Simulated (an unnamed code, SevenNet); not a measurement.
# SnO₂ (P4₂/mnm, No. 136; start mp-550172): lattice parameter a by level of theory

No measured value is used here.

Task: Put these levels in order of the lattice parameter a that they give for SnO₂ (P4₂/mnm, No. 136; start mp-550172), smallest first: LDA (unnamed code), PBEsol (unnamed code), SevenNet-l3i5 (SevenNet).

Result: LDA (4.723 Å), PBEsol (4.770 Å), SevenNet-l3i5 (4.830 Å)

The start is a slightly distorted, orthorhombic cell (Pnnm), which relaxes to the tetragonal rutile structure at all three levels. The unnamed code's density-functional and Hartree–Fock values are scalar-relativistic unless marked +SOC, with PAW data made under PBE.

Machine-learned potentials (SevenNet-l3i5) are trained on DFT data, which may include these solids.

The start mp-550172 is a Materials Project structure. Rutile SnO₂ is the mineral cassiterite.
